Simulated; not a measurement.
# What biaxial strain +2.08 %, plane normal [001], relaxed out of plane does to MoSe2

Consider MoSe$_{2}$ in the 2H-MoS2 type structure (space group P6_3/mmc, No. 194; a = 3.305 Å, c = 13.096 Å; layered, stacked along the Cartesian z axis). Axes: x lies along a and z along c of the hexagonal cell.

Now apply this change: biaxial strain +2.08 %, plane normal [001], relaxed out of plane (Cartesian); in-plane vectors clamped, the third vector and the atoms free.

The values are results of plane-wave PAW DFT at the r2SCAN+rVV10 level (unnamed code 500 eV), scalar-relativistic without spin-orbit coupling, not measurements. Γ-centred 11×11×3 mesh, Fermi–Dirac width 0.05 eV.

```json
[
 {"quantity": "volume per atom", "base": "20.65 Å³", "changed": "21.31 Å³", "shift": "+0.66 Å³"},
 {"quantity": "space group", "base": "P6_3/mmc (No. 194)", "changed": "P6_3/mmc (No. 194)", "shift": "–"},
 {"quantity": "shortest interatomic distance", "base": "2.528 Å", "changed": "2.543 Å", "shift": "+0.0156 Å"},
 {"quantity": "pressure (mean of the normal stresses, compression positive)", "base": "0.00 GPa", "changed": "-2.92 GPa", "shift": "-2.92 GPa"},
 {"quantity": "band gap (an upper bound: an edge found on the path is not a true extremum; the changed cell)", "base": "0.98 eV", "changed": "0.77 eV", "shift": "-0.21 eV"},
 {"quantity": "out-of-plane strain", "base": "–", "changed": "-0.99 %", "shift": "–"},
 {"quantity": "ratio −ε⊥/ε∥", "base": "–", "changed": "0.48", "shift": "–"},
 {"quantity": "mean in-plane stress (compression positive)", "base": "–", "changed": "-4.4 GPa", "shift": "–"}
]
```

Whether these cells are dynamically stable was not tested.
